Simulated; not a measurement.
The parent structure is YN in the rock salt structure (space group Fm-3m, No. 225).

```yaml
crystal:
  lattice:
    - [0.00000, 2.45302, 2.45302]
    - [2.45302, 0.00000, 2.45302]
    - [2.45302, 2.45302, 0.00000]
  atoms:
    - { symbol: N, position: [0.00000, 0.00000, 0.00000] }
    - { symbol: Y, position: [0.50000, 0.50000, 0.50000] }
```

Cartesian axes are those of the cell as printed.

Level of theory: plane-wave PAW DFT at the PBE level (unnamed code 420 eV), no spin-orbit coupling, earlier PAW set.

Small strains at fixed cell, atoms relaxed; stresses less that of the base, compression positive, in the order xx, yy, zz, yz, xz, xy:

```tsv
strain tensor components (%)	stress (GPa)
0.00, 0.00, -1.10, 0.00, 0.00, 0.00	0.92, 0.92, 3.69, 0.00, 0.00, 0.00
0.73, 0.73, 0.73, 0.00, 0.00, 0.00	-3.32, -3.32, -3.32, 0.00, 0.00, 0.00
0.00, 0.00, 0.00, 0.00, 0.00, -0.90	0.02, 0.02, -0.03, 0.00, 0.00, 2.23
```

With σ_ii = C11 ε_ii + C12 (tr ε − ε_ii) and σ_ij = 2 C44 ε_ij (tension positive), least squares gives C11 ≈ 323 GPa, C12 ≈ 71 GPa and C44 ≈ 124 GPa (C12 is only rough: the finite strains, each of one sign, leave residuals of about 0.1 GPa, which is not small beside the xx and yy stresses of the uniaxial row that fix it). Then B = (C11 + 2 C12)/3 ≈ 155 GPa, C′ = (C11 − C12)/2 ≈ 126 GPa and the Zener ratio C44/C′ ≈ 1.0. The Born criteria for a cubic crystal are met. Phonon stability is a separate test, not made here.

Whether these cells are dynamically stable was not tested.
